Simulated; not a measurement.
This concerns the energy of the reaction as written. Reaction: C (graphite) + 2 Nb (bcc) → cell A. The sign is products less reactants.

Cell A: a sheet of composition Nb2C laid out as a (111) plane of NbC (rock salt, Fm-3m), 3 atoms, hexagonal cell of 3.15 Å (8.6 Å²), symmetry P-3m1, 2.3 Å thick under 16 Å of vacuum, in-plane vectors held at the crystal's; planes from bottom to top: Nb | C | Nb; all atoms within 0.5 Å of the crystal's sites, so no reconstruction; a model cell; spin state with PBE: run without spin, k-point mesh 11×11×1.
```xyz
3
Lattice="3.1464 0.0000 0.0000 -1.5732 2.7249 0.0000 0.0000 0.0000 18.5690" Properties=species:S:1:pos:R:3 pbc="T T T"
Nb     0.0000     1.8166    10.4565
C      0.0000     0.0000     9.2845
Nb     1.5732     0.9083     8.1125
```

Reference: C (graphite, P6₃/mmc), 4 atoms in the cell, k-point mesh 18×18×6 on the run's own vectors. Conventional cell: a = b = 2.4650 Å, c = 6.7411 Å, α = β = 90.00°, γ = 120.00°.

Reference: Nb (bcc, Im-3m), 1 atom in the cell; spin state with PBE: run without spin, k-point mesh 26×26×26 on the run's own vectors. Conventional cell: a = b = c = 3.267 Å, α = β = γ = 90.00°.

All numbers come from an electronic-structure code, plane waves with PAW, its PAW set soft_1, cutoff 420 eV. The structures are at rest with PBE+D3(BJ), within the held lattices; other levels are single points on them. Neutral cells; Fermi-Dirac smearing of at most 0.10 eV in the solids, energies taken to zero width. The lattices are those relaxed with PBE+D3(BJ) or held as stated, so at other levels the solids can be strained, which adds to the spread. A dispersion term (D3(BJ), or D4 for r2SCAN) was computed beside these levels and is taken off wherever the name lacks it. Nuclei at rest; no vibrational terms. Cell A has symmetry P-3m1 and got no random move, so less symmetric positions, which may lie lower, weren't tried.

**Question.** What value does PBE give?

**Answer.** 0.93 eV, for C (graphite) + 2 Nb (bcc) → cell A.

**Question.** List the value at the remaining levels and say how far they part.

**Answer.** 
```json
[
 {"Method": "PBE+D3(BJ)", "value (eV)": "1.66", "less PBE": "0.73"}
]
```

The levels span 0.73 eV, from PBE (0.93) to PBE+D3(BJ) (1.66).
